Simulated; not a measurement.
System: 1T (CdI2-type) MgCl2. Method: r²SCAN (PAW).

Run with plane-wave cutoff 560 eV, 12×12×6 k mesh (along the axes of the cell as run), Fermi–Dirac smearing 0.01 eV, scalar-relativistic PAW data made under PBE.

Cell (measured lattice):

```yaml
crystal:
  lattice:
    - [3.64100, 0.00000, 0.00000]
    - [-1.82050, 3.15320, 0.00000]
    - [0.00000, 0.00000, 5.92700]
  atoms:
    - { symbol: Cl, position: [0.33333, 0.66667, 0.23000] }
    - { symbol: Cl, position: [0.66667, 0.33333, 0.77000] }
    - { symbol: Mg, position: [0.00000, 0.00000, 0.00000] }
```

Q: Predict the band gap.

A: 
- band gap: 6.39 eV (direct)

Note: cell and atoms aren't relaxed at this level (pressure 0.2 GPa).

The computed numbers hold no vibrational or temperature effects.
